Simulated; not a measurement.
Base system: MoS2 in the 3R-MoS2 type structure (space group R3m, No. 160; layered, stacked along the Cartesian z axis).

```xyz
3
Lattice="1.5578 0.8994 5.7855 -1.5578 0.8994 5.7855 0.0000 -1.7988 5.7855" Properties=species:S:1:pos:R:3 pbc="T T T"
Mo     0.0000     0.0000     0.0007
S      0.0000     0.0000    13.1296
S      0.0000     0.0000    10.0110
```

Cartesian axes are those of the cell as printed.

It is then changed as follows: uniaxial strain ε_yy = −5.57 %, all other strain components held at zero; the atoms relax in the strained cell.

Levels (PAW): PBEsol-D3(BJ) (420 eV, without spin-orbit coupling); r2SCAN (500 eV, spin-orbit coupling left out); HSE06 (420 eV, scalar-relativistic without spin-orbit coupling).

One geometry, relaxed with PBEsol-D3(BJ), under each level:

```csv
level,band gap,lowest conduction level above the VBM at special points,electron mass,hole mass
PBEsol-D3(BJ),0.50 eV,D 1.39 eV; D₂ 1.39 eV; C 1.51 eV; C₂ 1.51 eV,"0.32 mₑ along z, 0.53 mₑ across (off the special points)","0.46 mₑ along x, 0.77 mₑ along y, 1.00 mₑ along z (at A)"
r2SCAN,0.66 eV,D 1.50 eV; D₂ 1.50 eV; C 1.62 eV; C₂ 1.62 eV,"0.33 mₑ along z, 0.54 mₑ across (off the special points)","0.44 mₑ along x, 0.75 mₑ along y, 0.90 mₑ along z (at A)"
HSE06,1.05 eV,D 1.94 eV; D₂ 1.94 eV; C 2.05 eV; Γ 2.72 eV,–,–
```

Single points use the geometry relaxed with PBEsol-D3(BJ). The hybrid gap comes from the SCF mesh plus the semilocal run's edge points and a few special points and is an upper bound. Masses are band curvatures over ±0.01 Å⁻¹ around the edge. Whether these cells are dynamically stable was not tested. Labels are those of the standard path for the cell's own space group.
